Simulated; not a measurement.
**Energy of rock-salt BN (model structure) less that of hexagonal BN, by level of theory**

No measured value is used here.

```
level (code)         value (meV/atom)
-------------------  ----------------
LDA                        …
PBE                     1829
PBEsol                  1655
PBE-D3(BJ)              1726
PBE-D4                  1727
rVV10                      …
r²SCAN                  1936
```

Some entries are withheld; supply them.


- LDA, value (meV/atom): 1652
- rVV10, value (meV/atom): 1946

Each level is taken at its own relaxed cell. The program's density-functional and Hartree–Fock values are scalar-relativistic unless marked +SOC, with PAW data made under PBE.

A model structure was made by putting elements into a prototype or built by hand; it is no filed structure, need not be a known phase, and can be a saddle point held by its symmetry.
